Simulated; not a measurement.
System: rock-salt ZnO (high-pressure phase). Method: HSE06-D3(BJ) (plane waves, PAW).

Run with plane-wave cutoff 460 eV, 10×10×10 k mesh, Fermi–Dirac smearing 0.01 eV, scalar-relativistic PAW data made under PBE.

Pressure at four volumes; x = ln(V/9.479 Å³). One pressure is withheld.

```tsv
V (Å³/atom)	x	P (GPa)
9.005	-0.0513	?
9.242	-0.0253	5.83
9.479	0.0000	0.40
9.953	0.0488	-8.48
```

Question: Pass a parabola P(x) through the three rows shown, estimate the bulk modulus and its pressure derivative near zero pressure, and predict the withheld pressure.

Answer: Slopes between the rows: (0.40 − (5.83))/(0.0000 − (-0.0253)) = -214.62 and (-8.48 − (0.40))/(0.0488 − (0.0000)) = -181.97 GPa. Their difference over the span 0.0741 is c = 32.65/0.0741 = 440.6 GPa, so P(x) = 5.83 + (-214.62)(x − (-0.0253)) + 440.6 (x − (-0.0253))(x − (0.0000)). At the middle row B = −dP/dx = −[-214.62 + 440.6 × 0.0253] = 203.5 GPa, and B′ = dB/dP = 2c/B = 4.3. At x = -0.0513 the parabola gives 12.00 GPa; the run gives 12.06 GPa. The Birch–Murnaghan fit to the energies at all volumes has B0 = 201 GPa and B′ = 4.3.

Note: the relaxation could not lower the start's symmetry, so the cell can be a saddle point above a distorted one.
